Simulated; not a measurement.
A geometry from early in the relaxation of H on the unreconstructed (100) surface of rock-salt NbC (top plane C + Nb), one in a 2x2 cell, started at the site 'top C'.

```yaml
crystal:
  lattice:
    - [6.34306, 0.00000, 0.00000]
    - [0.00000, 6.34306, 0.00000]
    - [0.00000, 0.00000, 26.00000]
  atoms:
    - { symbol: C, position: [0.00000, 0.00000, 0.36941] }
    - { symbol: C, position: [0.00000, 0.50000, 0.36941] }
    - { symbol: C, position: [0.50000, 0.00000, 0.36941] }
    - { symbol: C, position: [0.50000, 0.50000, 0.36941] }
    - { symbol: Nb, position: [0.25000, 0.25000, 0.37601] }
    - { symbol: Nb, position: [0.25000, 0.75000, 0.37601] }
    - { symbol: Nb, position: [0.75000, 0.25000, 0.37601] }
    - { symbol: Nb, position: [0.75000, 0.75000, 0.37601] }
    - { symbol: C, position: [0.25000, 0.25000, 0.45496] }
    - { symbol: C, position: [0.25000, 0.75000, 0.45496] }
    - { symbol: C, position: [0.75000, 0.25000, 0.45496] }
    - { symbol: C, position: [0.75000, 0.75000, 0.45496] }
    - { symbol: Nb, position: [0.00000, 0.00000, 0.45924] }
    - { symbol: Nb, position: [0.00000, 0.50000, 0.45924] }
    - { symbol: Nb, position: [0.50000, 0.00000, 0.45924] }
    - { symbol: Nb, position: [0.50000, 0.50000, 0.45924] }
    - { symbol: C, position: [0.99945, 0.99945, 0.54455] }
    - { symbol: C, position: [0.99945, 0.50055, 0.54455] }
    - { symbol: C, position: [0.50055, 0.99945, 0.54455] }
    - { symbol: C, position: [0.50055, 0.50055, 0.54455] }
    - { symbol: Nb, position: [0.25000, 0.25000, 0.54132] }
    - { symbol: Nb, position: [0.25000, 0.75000, 0.54057] }
    - { symbol: Nb, position: [0.75000, 0.25000, 0.54057] }
    - { symbol: Nb, position: [0.75000, 0.75000, 0.54193] }
    - { symbol: C, position: [0.25000, 0.25000, 0.63473] }
    - { symbol: C, position: [0.25000, 0.75000, 0.63091] }
    - { symbol: C, position: [0.75000, 0.25000, 0.63091] }
    - { symbol: C, position: [0.75000, 0.75000, 0.63223] }
    - { symbol: Nb, position: [0.99311, 0.99311, 0.62291] }
    - { symbol: Nb, position: [0.99311, 0.50689, 0.62291] }
    - { symbol: Nb, position: [0.50689, 0.99311, 0.62291] }
    - { symbol: Nb, position: [0.50689, 0.50689, 0.62291] }
    - { symbol: H, position: [0.25000, 0.25000, 0.67785] }
```

Set-up: 33 atoms, 6.8 Å thick at the start under the adsorbate (thin: gaps and levels are the slab's own); mesh 5x5x1; 0.1 eV smearing; dipole correction on; one frame; start symmetry kept, larger cells not searched; no spin, no spin-orbit, no U, no dispersion correction.

**Question.** Which of the free atoms feel forces over three tenths of the largest in PBE run with an electronic-structure code, and what are they? Held atoms (counted from 1): 1, 2, 3, 4, 5, 6, 7, 8, 9, 10, 11, 12, 13, 14, 15, 16.

**Answer.** 

| atom | Fx (eV/Å) | Fy | Fz |
|---|---|---|---|
| Nb21 | 0.00 | 0.00 | -0.50 |
| Nb29 | 0.22 | 0.22 | 0.28 |
| Nb30 | 0.22 | -0.22 | 0.28 |
| Nb31 | -0.22 | 0.22 | 0.28 |
| Nb32 | -0.22 | -0.22 | 0.28 |
| Nb24 | 0.00 | 0.00 | -0.27 |
| C26 | 0.00 | 0.00 | -0.18 |
| C27 | 0.00 | 0.00 | -0.18 |
